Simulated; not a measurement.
**Effect of 4 layers on AlRu**

Take AlRu in the CsCl type structure (space group Pm-3m, No. 221; a = 3.004 Å) as the base. Axes: x, y, z lie along the cube axes.

Modification: a free-standing slab of 4 layers (8 atoms, 2 a layer) is cut normal to [110], with 15 Å of vacuum and the in-plane cell held at bulk.

Method: PBE (PAW, scalar-relativistic without spin-orbit coupling). Γ-centred 15×11×1 mesh, Fermi–Dirac width 0.05 eV, for the changed cell.

The layer's space group (with vacuum) amounts to Pmma (No. 51) and the shortest interatomic distance drops by 0.016 Å (2.601 Å → 2.585 Å). The band gap is still zero and the excess energy per area of both faces (slab less bulk energy over the cell's area: twice a surface energy) comes out as 4.4 J/m² (uncertain by up to 0.1 J/m²). The thickness between the outermost nuclei amounts to 6.33 Å and the change of the spacing d12 from its bulk value of 2.124 Å comes out as -0.6 %.

The excess energy carries the mismatch between the slab's and the bulk's meshes. No phonon test of stability was made. The final runs are not spin-polarised.
